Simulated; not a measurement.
Start of a relaxation of WSe2 on TiS2 (TiS2 octahedral (1T); WSe2 trigonal-prismatic (1H); layers strained to one cell):

```
CELL_PARAMETERS angstrom
      3.37198     0.00000     0.00000
     -1.68599     2.92022     0.00000
      0.00000     0.00000    27.32000
ATOMIC_POSITIONS crystal
  S  0.66667 0.33333 0.32943
  Ti 0.00000 0.00000 0.38177
  S  0.33333 0.66667 0.43411
  Se 0.66667 0.33333 0.54758
  W  0.33333 0.66667 0.60908
  Se 0.66667 0.33333 0.67057
```

The numbers are results of PBE (plane waves to 420 eV, PAW), not measurements. No spin–orbit coupling; the runs are not spin-polarised. Its k-point mesh 15×15×1, Fermi–Dirac width 0.05 eV. A dipole correction is on.

Without a dispersion term the force test is met over a range of spacings. Held fixed: the whole cell; free forces relaxed under 0.012 eV/Å.

**Question.** What does it relax into, and how much energy is released?

**Answer.** The energy falls by 0.029 eV, and the end has space group P3m1, which the start had and the run cannot lower; the largest move of an atom within the cell is 0.370 Å (Se4).

```
CELL_PARAMETERS angstrom
      3.37198     0.00000     0.00000
     -1.68599     2.92022     0.00000
      0.00000     0.00000    27.32000
ATOMIC_POSITIONS crystal
  S  0.66667 0.33333 0.31632
  Ti 0.00000 0.00000 0.36887
  S  0.33333 0.66667 0.42160
  Se 0.66667 0.33333 0.56115
  W  0.33333 0.66667 0.62193
  Se 0.66667 0.33333 0.68268
```
